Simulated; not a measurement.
The structure below was relaxed with the program, PBE, PAW, cutoff 420 eV, without spin-orbit coupling.

Space group P4/nmm, origin choice 1 (No. 129); a = b = 3.611 Å, c = 10.214 Å, α = β = γ = 90.00°

```
atom  site  symmetry       x       y       z
----  ----  --------  ------  ------  ------
Zr      2c       4mm  0.0000  0.5000  0.1253
Hf      2c       4mm  0.5000  0.0000  0.3753
O       4f      2mm.  0.0000  0.0000  0.2508
O       2b      -4m2  0.5000  0.5000  0.5000
O       2a      -4m2  0.0000  0.0000  0.0000
```

Task: Write out a cell with all atoms.

Result: 
```cif
data_Hf2O8Zr2
_chemical_formula_sum 'Zr2 Hf2 O8'
_space_group_name_H-M_alt 'P 1'
_space_group_IT_number 1
_cell_length_a 3.61093
_cell_length_b 3.61093
_cell_length_c 10.21360
_cell_angle_alpha 90.000
_cell_angle_beta 90.000
_cell_angle_gamma 90.000
loop_
_space_group_symop_operation_xyz
  'x, y, z'
loop_
_atom_site_label
_atom_site_type_symbol
_atom_site_fract_x
_atom_site_fract_y
_atom_site_fract_z
_atom_site_occupancy
Zr1 Zr 0.50000 0.00000 0.87473 1
Hf1 Hf 0.00000 0.50000 0.62473 1
Hf2 Hf 0.50000 0.00000 0.37527 1
Zr2 Zr 0.00000 0.50000 0.12527 1
O1 O 0.00000 0.00000 0.74915 1
O2 O 0.50000 0.50000 0.50000 1
O3 O 0.00000 0.00000 0.25085 1
O4 O 0.50000 0.50000 0.00000 1
O5 O 0.00000 0.00000 0.50000 1
O6 O 0.50000 0.50000 0.25085 1
O7 O 0.00000 0.00000 0.00000 1
O8 O 0.50000 0.50000 0.74915 1
```
This is the conventional cell.

These are small ordered cells, not random alloys; other orderings at the same x differ. No phonon test of stability was made. The cell was made from ZrO2 by this change: x(Hf) = 0.5, 12 atoms, P4/nmm.
